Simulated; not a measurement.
Take CdSe in the zinc blende structure (space group F-43m, No. 216; a = 6.196 Å) as the base. Axes: x, y, z lie along the cube axes.

Method: PBE (plane waves to 420 eV, PAW, no spin-orbit coupling).

For the base:

```
Quantity   Result
--------  -------
Band gap  0.49 eV
```

It is then changed as follows: biaxial strain −3.00 %, plane normal [001], relaxed out of plane (Cartesian); in-plane vectors clamped, the third vector and the atoms free.

Q: How does this affect the in-plane stress, band gap and energy relative to the base?

A: The mean in-plane stress (compression positive) is +1.3 GPa; the band gap shrinks by 0.049 eV (0.49 eV → 0.45 eV); the energy goes up by 7.4 meV/atom.

No phonon test of stability was made.

The program is a first-principles code.
